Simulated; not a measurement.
Start from ZnS in the zinc blende structure (space group F-43m, No. 216; a = 5.4435 Å). Axes: x, y, z lie along the cube axes.

Calculations: PBE (PAW, spin-orbit coupling left out), earlier PAW set.

For the base:

The band gap is 2.01 eV and the valence-band top at Γ is 0.00, 0.00, 0.00 eV.

Perturbation: a free-standing slab of 2 layers (4 atoms, 2 a layer) is cut normal to [110], with 15 Å of vacuum and the in-plane cell held at bulk.

Predict the new band gap, valence-band top at Γ and excess energy per area of both faces.

The band gap increases by 0.80 eV, from 2.01 eV to 2.81 eV; the valence-band top at Γ (three highest levels, from the VBM) changes from 0.00, 0.00, 0.00 eV to 0.00, -0.75, -1.28 eV; the excess energy per area of both faces (slab less bulk energy over the cell's area: twice a surface energy) amounts to 0.63 J/m².

Slab and bulk use different k-meshes, which limits the precision of the excess energy. Stability against distortions was not tested.
